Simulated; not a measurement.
The reference is YOF (space group P4/nmm, No. 129; a = 3.811 Å, c = 5.421 Å; a cell from a computed database, its experimental status unchecked). Axes: x, y, z lie along a, b, c of the conventional cell.

The change: tensor shear ε_yz = +2.87 % (engineering shear γ = 0.0574); the atoms relax in the strained cell.

Levels (PAW): PBEsol (420 eV, no spin-orbit coupling); PBEsol+SOC (420 eV, with spin-orbit coupling).

The geometry is relaxed with PBEsol.

| Item | Value |
|---|---|
| PBEsol pressure | 5.1 kbar |
| PBEsol band gap | 5.05 eV |
| PBEsol smallest direct gap | 5.30 eV |

Question: What does PBEsol+SOC give at this geometry for the pressure, band gap and smallest direct gap?

Answer: The pressure remains 5.1 kbar; the band gap is still 5.05 eV; the smallest direct gap falls by 0.015 eV, from 5.30 eV to 5.28 eV.

Single points use the geometry relaxed with PBEsol. The spin-orbit shifts are approximate. Whether these cells are dynamically stable was not tested.
